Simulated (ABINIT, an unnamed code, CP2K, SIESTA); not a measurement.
## Code comparison for MoS2 (P6_3/mmc, 6 atoms in the cell)

Self-consistent single point.

```yaml
crystal:
  lattice:
    - [3.15039, 0.00000, 0.00000]
    - [-1.57519, 2.72832, 0.00000]
    - [0.00000, 0.00000, 13.03343]
  atoms:
    - { symbol: Mo, position: [0.00000, 0.00000, 0.25000] }
    - { symbol: Mo, position: [0.00000, 0.00000, 0.75000] }
    - { symbol: S, position: [0.33333, 0.66667, 0.36774] }
    - { symbol: S, position: [0.66667, 0.33333, 0.63226] }
    - { symbol: S, position: [0.66667, 0.33333, 0.86774] }
    - { symbol: S, position: [0.33333, 0.66667, 0.13226] }
```

Shared settings, as the unnamed code writes them: kpoints.mp_grid.grid = 8 8 2; scf.occupations.method = fixed. Potentials and cutoffs stand in the table.

```tsv
code	model	pressure (GPa)	largest force (eV/Å)	cutoff
SIESTA	GGA PBEsol, numerical atomic orbitals TZP, PseudoDojo PBEsol standard norm-conserving potentials (rewritten from UPF to PSML)	3.22	0.711	grid 400 Ry
unnamed code	PBEsol, PAW files made with PBE	1.60	0.418	default
ABINIT	PBEsol, norm-conserving pseudopotentials (PseudoDojo nc-sr-04 PBEsol standard)	1.68	0.426	80 Ry
CP2K	PBEsol, GPW, DZVP-MOLOPT-SR-GTH basis, GTH-PBE potentials (GTH_POTENTIALS)	2.47	0.626	grid 500 Ry
```

On the unnamed code's run: spin polarisation is off.

The spread over the programs that give each value: pressure within 1.62 GPa; largest force within 0.293 eV/Å.

SIESTA and CP2K use small atom-centred bases, whose incompleteness enters pressures, forces and empty levels differently from a plane-wave cutoff. The unnamed code's pressure is given at a fixed set of plane waves, as the other plane-wave codes print theirs. In the pressure, SIESTA (by 1.58) lies more than 1 GPa from the median of the plane-wave programs. In the force vectors, SIESTA (by 0.289) and CP2K (by 0.204) lie more than 0.08 eV/Å from the median of the plane-wave programs.

This mesh misses zone-boundary points where a band edge of such crystals can lie, so no gaps are given.

The starting cell comes from a database of computed structures (which also holds hypothetical and non-ambient phases and stackings), without a prior relaxation at this level. Its layers are stacked with Mo above Mo, unlike natural 2H molybdenite, which has the same space group but Mo above S. Its lattice was rescaled by a random factor within 2.5 % of one.

Keys are those of the unnamed code.
